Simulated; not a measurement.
## Effect of pressure −1 GPa on HgTe

Consider HgTe in the zinc blende structure (space group F-43m, No. 216; a = 6.573 Å).

One thing is altered: a negative pressure, −1 GPa.

Level of theory: r2SCAN (plane waves to 500 eV, PAW, no SOC), earlier PAW set. k-mesh 12×12×12 (Γ-centred); smearing 0.05 eV (Fermi–Dirac).

```csv
quantity,base,changed,shift
density,7.67 g/cm³,7.47 g/cm³,-0.205 g/cm³
lattice parameter a,6.573 Å,6.633 Å,+0.060 Å
shortest interatomic distance,2.846 Å,2.872 Å,+0.026 Å
enthalpy H = E + PV relative to the base's energy,–,-0.22 eV/atom,–
band gap,zero,zero,–
```

Final structure:

```yaml
crystal:
  lattice:
    - [0.00000, 3.31658, 3.31658]
    - [3.31658, 0.00000, 3.31658]
    - [3.31658, 3.31658, 0.00000]
  atoms:
    - { symbol: Te, position: [0.75000, 0.75000, 0.75000] }
    - { symbol: Hg, position: [0.00000, 0.00000, 0.00000] }
```

Cost of the whole job for the changed cell (relaxation, final SCF and bands): around 40 core-seconds (rough).

With Hg and Te present, leaving out spin-orbit coupling can change the band edges. Load acts through the strain it causes; cell and atoms are relaxed under it. Whether these cells are dynamically stable was not tested. All final runs are without spin polarisation. The zero gap is a property of the material: zinc blende HgTe is a semimetal whose filled and empty bands touch at Γ, and a uniform expansion keeps the cubic symmetry behind this.

The program is a first-principles code.
